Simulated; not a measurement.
Structures of equal composition on the (111) surface of germanium: P on one of 4 surface atoms, no caps; P on one of 4 atoms under the surface, no caps. The slabs share one bottom face, and each structure is named by its start. These are constructed structures in small cells; real faces may alloy, dewet or reconstruct in larger ones, and not all known structures of the face are among them. Slabs of about 15 Å with all that they carry, Fermi-Dirac smearing of 0.025 eV. Bottom of the slabs: built like the top, H on every dangling bond, free. Relaxed from the named starts with such symmetry as they have, on meshes of like density; energies extrapolated to zero smearing; no spin-orbit coupling, no U. Spin-polarised runs, if any, are marked in brackets, and their order is one that fits the cell; the others ran without spin. Where a second, spin-polarised start was run, the lower counts.

The numbers are results of PBE (plane waves to 420 eV, PAW), not measurements.

Problem. Order them by energy per 1x1 cell (lowest first) at the level PBE.

Solution. P on one of 4 atoms under the surface, no caps (0.000 eV (like top atoms buckled by 0.9 Å) [spin start, no net moment], no gap over 0.04 eV on the mesh), P on one of 4 surface atoms, no caps (0.018 eV (like top atoms buckled by 0.9 Å) [spin start, no net moment], no gap over 0.04 eV on the mesh)
